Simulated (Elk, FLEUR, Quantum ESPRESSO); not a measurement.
**One structure in several programs: CeFe2 (Fd-3m, 6 atoms in the cell)**

Self-consistent single point.

```yaml
crystal:
  lattice:
    - [0.00000, 3.67524, 3.67524]
    - [3.67524, 0.00000, 3.67524]
    - [3.67524, 3.67524, 0.00000]
  atoms:
    - { symbol: Ce, position: [0.25000, 0.25000, 0.25000], spin: 1.0 }
    - { symbol: Ce, position: [0.00000, 0.00000, 0.00000], spin: 1.0 }
    - { symbol: Fe, position: [0.62500, 0.62500, 0.12500], spin: 4.0 }
    - { symbol: Fe, position: [0.62500, 0.12500, 0.62500], spin: 4.0 }
    - { symbol: Fe, position: [0.62500, 0.62500, 0.62500], spin: 4.0 }
    - { symbol: Fe, position: [0.12500, 0.62500, 0.62500], spin: 4.0 }
```
(The spins are starting values, not results.)

All programs got the same cell, k-point mesh and kind of occupations, and the same starting moments (in FLEUR's words: jspins = 2; fermiSmearingEnergy = 0.00367493 Htr; mesh (inpgen div1-3) = 4 4 4); potentials, basis and cutoffs are each program's usual ones.

```csv
code,model,size of the net moment (μB/atom),cutoff
FLEUR,"PBEsol, all-electron FLAPW (FLEUR), scalar-relativistic valence",0.90,Kmax 3.8 1/bohr
Elk,"PBEsol, all-electron FP-LAPW, Elk's shipped species files, default APW+lo basis",0.90,default
Quantum ESPRESSO,"PBEsol, SSSP 1.1.2 efficiency (PBE) pseudopotentials",0.90,75 Ry
```

The spread over the programs that give each value: size of the net moment within 0.00 μB/atom.

The starting cell comes from a database of computed structures (which also holds hypothetical and non-ambient phases and stackings), without a prior relaxation at this level. On FLEUR's run: Spin-orbit coupling is off. The magnetic order is the one reached from the typed start; others were not searched systematically. It is ferrimagnetic in all three programs: the Ce moments turned opposite to those of Fe, though they started parallel. With U or open f shells several self-consistent states can exist. The f electrons are in the valence without U or exact exchange, which can misplace them near the Fermi level. Spin-orbit terms, which matter for f shells, are left out. Values depend on the basis (sphere radii, cutoffs, local orbitals), which need not be converged.

### Question
What could make programs differ in such a run, and what cannot be compared?

### Answer
Here the net moments agree to the digits shown. Differences between programs can come from the potentials, where these differ, and from what each basis and cutoff leave unconverged. The zero of total energies and Fermi levels follows the potentials and each program's conventions, so they are not compared here. FLEUR and Elk treat all electrons, but the usual bases taken here (sphere radii, linearisation, local orbitals, empty states) were not tested for convergence, so the values are no reference for the others. Site moments depend on each program's spheres or projections; the total moment of the cell does not.

Left out of this page: unnamed code (with a known weakness of the program).
